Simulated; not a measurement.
A periodic model of amorphous Si30N40W:

```yaml
crystal:
  lattice:
    - [9.51686, -0.07396, -0.52312]
    - [-0.07396, 9.06624, -0.09177]
    - [-0.52312, -0.09177, 9.40318]
  atoms:
    - { symbol: Si, position: [0.19297, 0.25671, 0.96338] }
    - { symbol: Si, position: [0.37116, 0.51784, 0.03930] }
    - { symbol: Si, position: [0.31128, 0.47371, 0.47996] }
    - { symbol: Si, position: [0.99431, 0.52615, 0.99406] }
    - { symbol: Si, position: [0.70927, 0.66984, 0.81855] }
    - { symbol: Si, position: [0.22506, 0.53821, 0.79054] }
    - { symbol: Si, position: [0.51804, 0.38535, 0.85891] }
    - { symbol: Si, position: [0.92487, 0.24806, 0.13470] }
    - { symbol: Si, position: [0.71415, 0.52001, 0.10417] }
    - { symbol: Si, position: [0.67551, 0.84023, 0.09591] }
    - { symbol: Si, position: [0.41880, 0.80812, 0.87833] }
    - { symbol: Si, position: [0.14245, 0.96303, 0.83122] }
    - { symbol: Si, position: [0.91717, 0.96381, 0.32359] }
    - { symbol: Si, position: [0.70715, 0.15010, 0.62194] }
    - { symbol: Si, position: [0.38767, 0.09516, 0.48895] }
    - { symbol: Si, position: [0.52612, 0.28874, 0.32844] }
    - { symbol: Si, position: [0.88890, 0.85759, 0.62924] }
    - { symbol: Si, position: [0.13165, 0.81390, 0.16510] }
    - { symbol: Si, position: [0.44004, 0.08760, 0.92022] }
    - { symbol: Si, position: [0.21495, 0.50332, 0.21690] }
    - { symbol: Si, position: [0.81071, 0.37223, 0.38258] }
    - { symbol: Si, position: [0.09240, 0.25439, 0.42038] }
    - { symbol: Si, position: [0.38763, 0.01556, 0.16685] }
    - { symbol: Si, position: [0.62948, 0.43741, 0.57588] }
    - { symbol: Si, position: [0.38528, 0.77408, 0.36481] }
    - { symbol: Si, position: [0.70888, 0.71435, 0.38951] }
    - { symbol: Si, position: [0.88371, 0.94673, 0.00848] }
    - { symbol: Si, position: [0.91519, 0.16262, 0.81547] }
    - { symbol: Si, position: [0.51343, 0.86922, 0.60543] }
    - { symbol: Si, position: [0.16224, 0.93196, 0.50975] }
    - { symbol: N, position: [0.83245, 0.85968, 0.44726] }
    - { symbol: N, position: [0.46338, 0.36404, 0.49603] }
    - { symbol: N, position: [0.32179, 0.14185, 0.04447] }
    - { symbol: N, position: [0.07416, 0.88435, 0.65910] }
    - { symbol: N, position: [0.67979, 0.68430, 0.20391] }
    - { symbol: N, position: [0.96861, 0.15542, 0.30047] }
    - { symbol: N, position: [0.51000, 0.93197, 0.04125] }
    - { symbol: N, position: [0.87000, 0.13634, 0.98601] }
    - { symbol: N, position: [0.54181, 0.78000, 0.76215] }
    - { symbol: N, position: [0.33905, 0.88776, 0.50904] }
    - { symbol: N, position: [0.75435, 0.82154, 0.94154] }
    - { symbol: N, position: [0.09750, 0.14924, 0.82949] }
    - { symbol: N, position: [0.54275, 0.05881, 0.60088] }
    - { symbol: N, position: [0.81356, 0.54543, 0.96409] }
    - { symbol: N, position: [0.81291, 0.94619, 0.17167] }
    - { symbol: N, position: [0.31191, 0.85181, 0.20555] }
    - { symbol: N, position: [0.82253, 0.29497, 0.72244] }
    - { symbol: N, position: [0.32248, 0.95790, 0.82159] }
    - { symbol: N, position: [0.83075, 0.02301, 0.69899] }
    - { symbol: N, position: [0.82629, 0.69260, 0.69035] }
    - { symbol: N, position: [0.32019, 0.60508, 0.35078] }
    - { symbol: N, position: [0.08810, 0.62717, 0.13730] }
    - { symbol: N, position: [0.55647, 0.77869, 0.44882] }
    - { symbol: N, position: [0.44176, 0.10982, 0.32086] }
    - { symbol: N, position: [0.69250, 0.25435, 0.46136] }
    - { symbol: N, position: [0.07874, 0.87822, 0.33609] }
    - { symbol: N, position: [0.20627, 0.12505, 0.50874] }
    - { symbol: N, position: [0.30465, 0.39009, 0.89429] }
    - { symbol: N, position: [0.31875, 0.66341, 0.92014] }
    - { symbol: N, position: [0.24923, 0.53796, 0.62334] }
    - { symbol: N, position: [0.06729, 0.34823, 0.06391] }
    - { symbol: N, position: [0.54677, 0.48543, 0.02113] }
    - { symbol: N, position: [0.54533, 0.20637, 0.85507] }
    - { symbol: N, position: [0.81219, 0.38210, 0.19928] }
    - { symbol: N, position: [0.20119, 0.37141, 0.34563] }
    - { symbol: N, position: [0.97144, 0.37556, 0.49248] }
    - { symbol: N, position: [0.73487, 0.53310, 0.45259] }
    - { symbol: N, position: [0.06356, 0.89954, 0.99828] }
    - { symbol: N, position: [0.04865, 0.52420, 0.82312] }
    - { symbol: N, position: [0.59541, 0.50026, 0.74347] }
    - { symbol: W, position: [0.90417, 0.47946, 0.65604] }
```

Methods: PBE, scalar-relativistic without spin-orbit coupling; r2SCAN, scalar-relativistic without spin-orbit coupling; HSE06, scalar-relativistic without spin-orbit coupling. Neutral PBE cell, which sets geometry, pressure and energy: sampling: a 2×2×2 Γ-centred mesh; Fermi-Dirac width 0.02 eV; no spin polarisation. The usual formal charges leave 6 electrons over, so the level spacing at the Fermi energy parts defect or band states and needn't be the band gap. Exact exchange is cut at the faces of this 9 Å cell, which leaves hybrid gaps a finite-size error.

Preparation: random packing, a CHGNet melt and quench, and a DFT relaxation. N atoms were pushed apart during the dynamics, to hinder bonds among them. The hot cell started wider than the set density and was brought back towards it in steps. It is the lowest in DFT energy of 2 quenches. It is a model cell: composition and starting density were chosen by hand, and all elements were melted together. No dispersion term was used. Cooling ran many orders faster than in experiment, which tends to leave more defects and strain. A cell of this size samples the disorder only roughly. Volume and shape were free in the relaxation.

Task: Give the pressure, the energy against reference phases and the spacing of the highest filled and lowest empty levels.

Result: 
The pressure on a 2×2×2 Γ-centred mesh is 0.08 GPa and the largest force and stress component on that mesh (the relaxation ran on the zone centre alone) is 0.19 eV/Å and 0.2 GPa. The energy relative to beta Si3N4 + bcc W (lowest mix at this level among the phases computed, not always the ambient ones) comes out as 0.379 eV/atom and the level spacing at the Fermi energy on a 2×2×2 Γ-centred mesh (PBE) is 0.94 eV. The level spacing at the Fermi energy at the zone centre (PBE) is 1.00 eV and the level spacing at the Fermi energy at the zone centre (r2SCAN) comes out as 1.31 eV. The level spacing at the Fermi energy at the zone centre (HSE06) comes out as 2.23 eV and the distance between the nearest levels spread over more than a fifth of the atoms or a third of the atoms of their main element (six at least) (PBE, zone centre) is 3.09 eV.

Task: At PBE and the zone centre, how localised are the states just below and above the Fermi level (participation number: the atoms over which a state spreads)?

Result: The highest filled state is spread over 3.6 atoms' worth, largest on W71, with weights by element (charge in smoothed Voronoi cells) W 0.51, N 0.31, Si 0.18. The lowest empty state is spread over 4.3 atoms' worth, largest on W71, with weights by element (charge in smoothed Voronoi cells) W 0.46, N 0.38, Si 0.16.

At PBE the levels at both edges of the gap are localised (band-tail or defect states), and the nearest spread-out levels lie 3.1 eV apart at the zone centre.

Bonds are counted up to Si-Si 2.60 Å, Si-N 2.20 Å, Si-W 2.74 Å, N-N 1.70 Å, N-W 2.56 Å, W-W 3.04 Å. Two cations that share two anions don't count as bonded, nor two that share one unless they lie closer than Si-Si 2.38 Å, Si-W 2.66 Å, W-W 2.95 Å.

Added carriers, by the program with PBE, scalar-relativistic without spin-orbit coupling on the zone centre alone. Charged cells keep the cell fixed and stand in a uniform background, with no image correction, at a width of 0.01 eV; where the count is odd the moment is locked at 1 μB, unless the neutral cell bore moments. Each starts from the undistorted neutral geometry alone. PBE's self-interaction favours spread-out carriers, so it can miss traps that a hybrid finds.

Task: What happens at PBE when the cell takes an extra electron and the atoms relax?

Result: Relaxation lowers the charged cell by 0.30 eV. The largest moves are N55 0.31 Å, W71 0.17 Å, Si24 0.15 Å, N70 0.13 Å. The level that holds the added charge spreads over 4.0 atoms' worth, most on W71 (weight 0.48): a localised (trapped) carrier, which neighbours of that atom can share. Bonds broken: Si24-N55. Made neutral again at that geometry, the cell lies +0.43 eV from the neutral start.

Task: What happens at PBE when the cell takes a hole and the atoms relax?

Result: Relaxation lowers the charged cell by 0.62 eV. The largest moves are Si24 0.23 Å, N32 0.17 Å, Si14 0.17 Å, N55 0.15 Å. The level that was emptied spreads over 2.9 atoms' worth, most on W71 (weight 0.58): a localised (trapped) carrier, which neighbours of that atom can share. No bond crosses its cut-off with a change of over 0.15 Å (metal-metal contacts aside). Made neutral again at that geometry, the cell lies +0.40 eV from the neutral start (a closed shell was imposed there, with levels 0.25 eV apart, so this is an upper bound).

A PBE run started with 1 μB on atoms that lack a bond or may hold spare charge lost its moments; other starts weren't tried.
